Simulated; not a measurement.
## Several settings converged on H₄BrN (P-43m, 6 atoms in the cell)

```
H4BrN
1.0
    4.01210     0.00000     0.00000
    0.00000     4.01210     0.00000
    0.00000     0.00000     4.01210
H Br N
4 1 1
Direct
  0.14921   0.14921   0.85079
  0.14921   0.85079   0.14921
  0.85079   0.85079   0.85079
  0.85079   0.14921   0.14921
  0.50000   0.50000   0.50000
  0.00000   0.00000   0.00000
```

Base method: LDA (PW92), default PAW files made with PBE (plane waves).

Base settings: basis.ecutwfc = 420 eV; kpoints.mp_grid.grid = 6 6 6; hamiltonian.xc = lda; hamiltonian.pseudopotentials = {kind: paw} (the program's default PAW files); scf.occupations.method = fixed.

Core times come from one kind of shared machine, to one figure; runs under 30 s give none.

**The force threshold of a relaxation**

On H4BrN (R3m, 6 atoms in the cell): one atom moved by 0.15 angstrom.

In this ladder: relax = atoms.

The mesh stays at the base's, so the ladder's end is converged at best in this setting alone. The largest force left is the length of an atom's force vector; in the row at 0.01 eV/Å it stays slightly above the threshold.

Only quantities that move along the ladder and can be compared are tabulated.

| relax.f_tol | largest force left (eV/Å) | relaxation steps |
|---|---|---|
| 0.2 eV/Å | 0.0255 | 4 |
| 0.1 eV/Å | 0.0272 | 4 |
| 0.05 eV/Å | 0.0276 | 5 |
| 0.03 eV/Å | 0.0125 | 6 |
| 0.02 eV/Å | 0.0125 | 6 |
| 0.01 eV/Å | 0.0125 | 6 |
| 0.005 eV/Å | 0.0002 | 7 |
| 0.002 eV/Å | 0.0003 | 8 |
| 0.001 eV/Å | 0.0003 | 8 |

Coarsest relax.f_tol that holds the largest force left within 0.005 eV/Å of the last step, with all finer ones: 0.005 eV/Å; the step before is off by 0.012 eV/Å.

**The q mesh of the phonons**

In this ladder: phonons.method = dfpt; phonons.dielectric = true; phonons.rigid_motions = translations.

Only quantities that move along the ladder and can be compared are tabulated.

Thermal sums run over frequencies interpolated from this q mesh. The atoms were not relaxed first: a force of 0.47 eV/Å is left on each H, so the table shows convergence with the q mesh, not the values at the relaxed structure.

| phonons.qmesh | zero-point energy (meV/atom) | vibrational free energy at 300 K (meV/atom) | core time / last (rough) |
|---|---|---|---|
| 1 1 1 | 219.52 | 196.56 | 0.2 |
| 2 2 2 | 220.22 | 187.19 | 0.6 |
| 3 3 3 | 220.19 | 187.41 | 1 |

Coarsest phonons.qmesh that holds the zero-point energy within 0.2 meV/atom of the last step, with all finer ones: 2 2 2; the step before is off by 0.68 meV/atom.

Coarsest phonons.qmesh that holds the vibrational free energy at 300 K within 2 meV/atom of the last step, with all finer ones: 2 2 2; the step before is off by 9.1 meV/atom.

On the base run: the starting cell comes from a database of computed structures (which also holds hypothetical and non-ambient phases and stackings), without a prior relaxation at this level. Its lattice was rescaled by up to half a per cent.

Keys are those of the program.
